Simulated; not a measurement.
Adsorption energy and surface dipole of Cu on the 1x1 (001) (indexed on the two-atom tetragonal cell) surface of TiAl (cut with top plane Al), one in a 2x2 cell, started at the site 'hollow Al-Al-Al-Al over Ti at depth 1.9 Å', worked from the runs' numbers; total energies count from the potentials' own zero.

Level of theory: PBE (plane waves to 420 eV, PAW).

Slab: 21 atoms, 7.9 Å thick at the start under the adsorbate (thin: gaps and levels are the slab's own); k 5x5x1, smearing 0.1 eV, dipole-corrected; 8 atoms held, the rest relaxed; symmetry of the start imposed; no spin, no spin-orbit, no U, no dispersion correction. At the end it is bonded to 4 Al at 2.45 Å. In PBE it is, or lies within 0.03 eV of, the lowest of the starts that converged.

```csv
quantity,value
slab with the adsorbate,-33073.944 eV
"clean slab, same cell and mesh",-26448.894 eV
"reference, an atom of fcc Cu",-6625.175 eV
area of the cell,31.93 Å²
change of the step from the bottom to the top vacuum level,0.144 eV
```

Question: What is the adsorption energy against this reference?

Answer: E(slab + adsorbate) − E(slab) − E(reference) = 0.12 eV, so in this state the adsorbate is less stable than in the reference, at a coverage of 3.13 a nm².
